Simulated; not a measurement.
**How far PBE-D3(BJ) and r2SCAN+rVV10 part for MoS2, uniaxial strain ε_xx = −5.94 %**

Start from MoS2 in the 3R-MoS2 type structure (space group R3m, No. 160; layered, stacked along the Cartesian z axis).

```
CELL_PARAMETERS angstrom
      1.57655     0.91022     5.99710
     -1.57655     0.91022     5.99710
      0.00000    -1.82045     5.99710
ATOMIC_POSITIONS crystal
  Mo 0.00002 0.00002 0.00002
  S  0.75355 0.75355 0.75355
  S  0.57974 0.57974 0.57974
```

Cartesian axes are those of the cell as printed.

(Cell as relaxed with PBE-D3(BJ).)

Levels (PAW): PBE-D3(BJ) (420 eV, no SOC); r2SCAN+rVV10 (500 eV, no spin-orbit coupling).

Each level relaxes its own structure.

```json
[
 {"base": "volume per atom", "PBE-D3(BJ)": "17.21 Å³", "r2SCAN+rVV10": "18.03 Å³"},
 {"base": "lattice parameter a", "PBE-D3(BJ)": "315.3 pm", "r2SCAN+rVV10": "317.5 pm"},
 {"base": "band gap", "PBE-D3(BJ)": "0.77 eV", "r2SCAN+rVV10": "1.02 eV"}
]
```

The change: uniaxial strain ε_xx = −5.94 %, all other strain components held at zero, atoms relaxed at fixed cell.

| quantity | PBE-D3(BJ) | r2SCAN+rVV10 |
|---|---|---|
| shift of the gap caused by the change | +0.01 eV | +0.06 eV |
| energy relative to the base (free energy F) | +52 meV/atom | +54 meV/atom |
| band gap | 0.78 eV | 1.08 eV |
| pressure (mean of the normal stresses, compression positive) | 7.35 GPa | 7.38 GPa |
| shortest interatomic distance | 236.6 pm | 236.8 pm |

PBE-D3(BJ)'s shift of the gap caused by the change lies 0.045 eV below r2SCAN+rVV10's; PBE-D3(BJ)'s energy relative to the base lies 2.1 meV/atom below r2SCAN+rVV10's; PBE-D3(BJ)'s band gap lies 0.30 eV below r2SCAN+rVV10's; PBE-D3(BJ)'s shortest interatomic distance lies 0.2 pm below r2SCAN+rVV10's (0.1 %). Neither level is exact; r2SCAN+rVV10 is the comparison here, not a measurement.

Whether these cells are dynamically stable was not tested.
